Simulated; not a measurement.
## GaN (rock salt type) under epitaxial strain on (110)

In-plane vectors held, the normal and the atoms relaxed at PBE; strains carry about 0.1 % of mesh error. Some substrate cells are off cubic on their mesh, so that the two in-plane strains differ. Materials are held in the type named, stable or not.

Values marked by level come from PBE (plane waves to 420 eV, PAW); PBE with spin-orbit coupling (plane waves to 420 eV, PAW); HSE06 (plane waves to 420 eV, PAW). Geometries and values that name no level are of the first. Values not marked SOC have no spin–orbit coupling; PBE gaps are too small against experiment. HSE06 ran on meshes of its own (7×5×7, 6×5×7); its edges and gaps are taken over the mesh and over extra points off it, mostly where PBE has its edges.

```json
[
 {"in-plane lattice of": "VN", "strain a1 (%)": "-3.60", "strain a2 (%)": "-3.46", "strain along the normal (%)": "+1.80", "PBE gap (eV)": "0.25", "HSE06 gap (eV)": "1.52", "HSE06+SOC gap (eV)": "–"},
 {"in-plane lattice of": "MgO", "strain a1 (%)": "-0.34", "strain a2 (%)": "-0.34", "strain along the normal (%)": "___", "PBE gap (eV)": "___", "HSE06 gap (eV)": "1.63", "HSE06+SOC gap (eV)": "–"},
 {"in-plane lattice of": "TaN", "strain a1 (%)": "+3.54", "strain a2 (%)": "+3.39", "strain along the normal (%)": "-1.19", "PBE gap (eV)": "0.00", "HSE06 gap (eV)": "0.95", "HSE06+SOC gap (eV)": "–"},
 {"in-plane lattice of": "NbN", "strain a1 (%)": "+3.65", "strain a2 (%)": "+3.48", "strain along the normal (%)": "-1.22", "PBE gap (eV)": "0.00", "HSE06 gap (eV)": "0.94", "HSE06+SOC gap (eV)": "–"}
]
```

Question: Fill in the missing entries.

Answer: 
- MgO, strain along the normal (%): +0.15
- MgO, PBE gap (eV): 0.40
